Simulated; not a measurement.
The parent structure is K in the bcc (W type) structure (space group Im-3m, No. 229).

```
CELL_PARAMETERS angstrom
     -2.60616     2.60616     2.60616
      2.60616    -2.60616     2.60616
      2.60616     2.60616    -2.60616
ATOMIC_POSITIONS crystal
  K  0.00000 0.00000 0.00000
```

The other end (x = 1) is Cs in the bcc (W type) structure (space group Im-3m, No. 229): 107.87 Å³/atom, gap zero.

Method: Kohn–Sham DFT with the PBEsol functional, run with PAW and 420 eV plane waves, without spin-orbit coupling.

Base values:

The volume per atom is 70.80 Å³ and the band gap is zero.

It is then changed as follows: a fraction x = 0.75 of the K sites is given to Cs, ordered in a cell of 4 atoms (starting symmetry P2/m) and fully relaxed.

Starting cell:

```
CELL_PARAMETERS angstrom
     -2.91034     2.91034     2.91034
      5.82068     5.82068     0.00000
     -2.91034     2.91034    -8.73102
ATOMIC_POSITIONS crystal
  Cs 0.00000 0.00000 0.00000
  Cs 0.50000 0.00000 0.50000
  Cs 0.25000 0.50000 0.75000
  K  0.75000 0.50000 0.25000
```

Problem. Predict the new volume per atom.

Solution. The volume per atom grows by 27.41 Å³ (70.80 Å³ → 98.21 Å³).

Problem. How does this affect the band gap?

Solution. The band gap stays zero.

Each cell is one ordered arrangement of few atoms, which overstates ordering effects compared with a random alloy. Whether these cells are dynamically stable was not tested. The final runs are not spin-polarised.
